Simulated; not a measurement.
By hand: reaction energy

This concerns the reaction energy. Reaction: 3/5 Al(BN)8 (Cm) + Al (fcc) → 8/5 Al(BN)3 (Amm2). Negative: the products are lower in energy.

Al(BN)3 (Amm2), 14 atoms in the cell; this is a structure built by hand that this text hasn't matched to a measured one; metallic (partly filled levels) with PBE. C-centred cell: a = 7.480 Å, b = 4.319 Å, c = 12.654 Å, α = 90.00°, β = 90.00°, γ = 90.00°.

Al(BN)8 (Cm), 17 atoms in the cell; this is a structure built by hand that this text hasn't matched to a measured one; metallic (partly filled levels) with PBE. Conventional cell: a = 8.670 Å, b = 5.006 Å, c = 9.474 Å, α = γ = 90.00°, β = 90.07°.

The program with PAW potentials; structures come from PBE+D3(BJ) relaxations, nuclei static, no net charge. No starting magnetic moments were set, so magnetic states weren't sought. The program runs with its default PAW set. Other levels take these structures, unless marked own geometry. Larger cells are relaxed on a coarser mesh till forces fall under 0.03 eV/Å, which some starts already meet.

Total energies of the cells in eV, at zero smearing width. They compare only within one column; the weights balance every element.

```csv
cell,atoms,weight,PBE+D3(BJ),r2SCAN+D4 (own geometry)
Al(BN)3 (Amm2),14,+4/3,-4326.90267,-4341.21490
Al(BN)8 (Cm),17,−1,-4876.31007,-4891.36154
Al (fcc),1,−5/3,-537.84798,-540.53461
```

PBE+D3(BJ): 4/3 × (-4326.90267) − (-4876.31007) − 5/3 × (-537.84798) = 3.520 eV; dividing by 1.6667 gives 2.11 eV.

r2SCAN+D4 (own geometry): 4/3 × (-4341.21490) − (-4891.36154) − 5/3 × (-540.53461) = 3.966 eV; dividing by 1.6667 gives 2.38 eV.

What follows from the PBE+D3(BJ) value: Per mole of the reaction as written, 2.112 eV × 96.485 = 203.8 kJ.
